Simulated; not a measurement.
## Band gap of CsCl-type TlI (high-temperature phase) at several levels of theory

No measured value is used here.

```json
[
 {"level (code)": "LDA+SOC", "value (eV)": "[?]"},
 {"level (code)": "r²SCAN+SOC", "value (eV)": "1.08 (indirect)"},
 {"level (code)": "PBE0", "value (eV)": "2.91"},
 {"level (code)": "Hartree–Fock", "value (eV)": "6.97"}
]
```

### Question
Complete the blanks.

### Answer

- LDA+SOC, value (eV): 0.64 (indirect)

Computed values are for a static lattice. Spin–orbit coupling is included only where a level's name says +SOC; with heavier elements it mostly lowers gaps and can invert bands.  Values are at the measured cell. Cutoffs and k meshes differ between the levels. The program's density-functional and Hartree–Fock values are scalar-relativistic unless marked +SOC, with PAW data made under PBE.
